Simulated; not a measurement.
Starting structure for the (100) surface of tetragonal PbTiO3 in its 1x1 cell (cut with top plane O + Pb, bottom plane O + Pb), relaxed from an ideal cut (the real face may reconstruct), outermost plane spacing 1.92 Å in the ideal cut (one of several cuts of this face), with 1 Pb, 1 O a cell over the bulk's ratio.

```
CELL_PARAMETERS angstrom
      3.83896     0.00000     0.00000
      0.00000     4.78096     0.00000
      0.00000     0.00000    28.00000
ATOMIC_POSITIONS crystal
  O  0.50000 0.64328 0.29434
  Pb 0.00000 0.97318 0.29434
  O  0.00000 0.64328 0.36289
  O  0.50000 0.16817 0.36289
  Ti 0.50000 0.53210 0.36289
  O  0.50000 0.64328 0.43145
  Pb 0.00000 0.97318 0.43145
  O  0.00000 0.64328 0.50000
  O  0.50000 0.16817 0.50000
  Ti 0.50000 0.53210 0.50000
  O  0.50000 0.64328 0.56855
  Pb 0.00000 0.97318 0.56855
  O  0.00000 0.64328 0.63711
  O  0.50000 0.16817 0.63711
  Ti 0.50000 0.53210 0.63711
  O  0.50000 0.64328 0.70566
  Pb 0.00000 0.97318 0.70566
```

Level of theory: PBE (plane waves to 420 eV, PAW).

Slab: 17 atoms, O10Pb4Ti3, 11.5 Å thick at the start; k 7x6x1, smearing 0.025 eV, dipole-corrected; all atoms relaxed in a fixed cell with PBE's bulk lattice, which is stretched far too much along the polar axis (here y, in the plane); held to the start's symmetry, so lower structures may exist; no spin, no spin-orbit, no U.

**Question.** Which atoms move most when this structure relaxes, how far, and what energy is gained?

**Answer.** the energy falls by 0.46 eV. Moves over a fifth of the largest (Å, atoms counted from 1):

```csv
atom,Δx,Δy,Δz
Pb2,0.00,-0.15,0.06
Pb17,0.00,-0.15,-0.06
O1,0.00,0.05,0.07
O4,0.00,-0.01,-0.09
O14,0.00,-0.01,0.09
O16,0.00,0.05,-0.07
O3,0.00,0.05,0.02
O13,0.00,0.05,-0.02
Ti5,0.00,0.01,-0.04
Ti15,0.00,0.01,0.04
```

Path of the relaxation:

```csv
step,E − E_final (eV),largest force component (eV/Å)
1,0.463,1.375
2,0.108,0.830
3,0.015,0.186
4,0.007,0.148
5,0.002,0.035
6,0.001,0.131
7,0.000,0.011
8,0.000,0.011
```
